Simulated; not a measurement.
A structure of WSe2 on hBN (WSe2 trigonal-prismatic (1H); layers strained to one cell) off equilibrium:

```yaml
crystal:
  lattice:
    - [6.63771, 0.00000, 0.00000]
    - [-3.31886, 5.74843, 0.00000]
    - [0.00000, 0.00000, 24.81000]
  atoms:
    - { symbol: B, position: [0.19048, 0.23809, 0.36276] }
    - { symbol: B, position: [0.33333, 0.66667, 0.36276] }
    - { symbol: B, position: [0.47619, 0.09524, 0.36276] }
    - { symbol: B, position: [0.61905, 0.52381, 0.36276] }
    - { symbol: B, position: [0.76190, 0.95238, 0.36276] }
    - { symbol: B, position: [0.90476, 0.38095, 0.36276] }
    - { symbol: B, position: [0.04762, 0.80952, 0.36276] }
    - { symbol: N, position: [0.23810, 0.04762, 0.36276] }
    - { symbol: N, position: [0.38095, 0.47619, 0.36276] }
    - { symbol: N, position: [0.52381, 0.90476, 0.36276] }
    - { symbol: N, position: [0.66667, 0.33333, 0.36276] }
    - { symbol: N, position: [0.80952, 0.76190, 0.36276] }
    - { symbol: N, position: [0.95238, 0.19048, 0.36276] }
    - { symbol: N, position: [0.09524, 0.61905, 0.36276] }
    - { symbol: Se, position: [0.83333, 0.16667, 0.50181] }
    - { symbol: Se, position: [0.83333, 0.66667, 0.50181] }
    - { symbol: Se, position: [0.33333, 0.16667, 0.50181] }
    - { symbol: Se, position: [0.33333, 0.66667, 0.50181] }
    - { symbol: W, position: [0.00000, 0.00000, 0.56953] }
    - { symbol: W, position: [0.00000, 0.50000, 0.56953] }
    - { symbol: W, position: [0.50000, 0.00000, 0.56953] }
    - { symbol: W, position: [0.50000, 0.50000, 0.56953] }
    - { symbol: Se, position: [0.83333, 0.16667, 0.63724] }
    - { symbol: Se, position: [0.83333, 0.66667, 0.63724] }
    - { symbol: Se, position: [0.33333, 0.16667, 0.63724] }
    - { symbol: Se, position: [0.33333, 0.66667, 0.63724] }
```

Calculation: PBE+D3(BJ) (plane waves to 420 eV, PAW). No spin–orbit coupling. Its k-point mesh 6×6×1, Fermi–Dirac width 0.01 eV. A dipole correction is on.

Task: What forces act on the atoms (eV/Å, in the order given)?

Result: 
```json
[
 {"atom": "B1", "Fx": "-0.010", "Fy": "-0.005", "Fz": "0.015"},
 {"atom": "B2", "Fx": "0.000", "Fy": "0.000", "Fz": "0.072"},
 {"atom": "B3", "Fx": "-0.007", "Fy": "-0.007", "Fz": "0.035"},
 {"atom": "B4", "Fx": "-0.003", "Fy": "0.010", "Fz": "0.035"},
 {"atom": "B5", "Fx": "0.010", "Fy": "-0.006", "Fz": "0.015"},
 {"atom": "B6", "Fx": "0.010", "Fy": "-0.003", "Fz": "0.035"},
 {"atom": "B7", "Fx": "0.000", "Fy": "0.011", "Fz": "0.015"},
 {"atom": "N8", "Fx": "-0.005", "Fy": "-0.031", "Fz": "-0.062"},
 {"atom": "N9", "Fx": "0.012", "Fy": "-0.014", "Fz": "-0.006"},
 {"atom": "N10", "Fx": "0.006", "Fy": "0.018", "Fz": "-0.006"},
 {"atom": "N11", "Fx": "0.000", "Fy": "0.000", "Fz": "0.013"},
 {"atom": "N12", "Fx": "-0.024", "Fy": "0.020", "Fz": "-0.062"},
 {"atom": "N13", "Fx": "0.030", "Fy": "0.011", "Fz": "-0.062"},
 {"atom": "N14", "Fx": "-0.018", "Fy": "-0.004", "Fz": "-0.006"},
 {"atom": "Se15", "Fx": "-0.025", "Fy": "-0.005", "Fz": "0.154"},
 {"atom": "Se16", "Fx": "0.017", "Fy": "-0.019", "Fz": "0.154"},
 {"atom": "Se17", "Fx": "0.008", "Fy": "0.024", "Fz": "0.154"},
 {"atom": "Se18", "Fx": "0.000", "Fy": "0.000", "Fz": "0.143"},
 {"atom": "W19", "Fx": "0.000", "Fy": "0.000", "Fz": "-0.030"},
 {"atom": "W20", "Fx": "-0.002", "Fy": "-0.003", "Fz": "-0.020"},
 {"atom": "W21", "Fx": "-0.001", "Fy": "0.003", "Fz": "-0.020"},
 {"atom": "W22", "Fx": "0.004", "Fy": "-0.001", "Fz": "-0.020"},
 {"atom": "Se23", "Fx": "0.000", "Fy": "-0.001", "Fz": "-0.136"},
 {"atom": "Se24", "Fx": "0.001", "Fy": "0.001", "Fz": "-0.136"},
 {"atom": "Se25", "Fx": "-0.001", "Fy": "0.000", "Fz": "-0.136"},
 {"atom": "Se26", "Fx": "0.000", "Fy": "0.000", "Fz": "-0.137"}
]
```
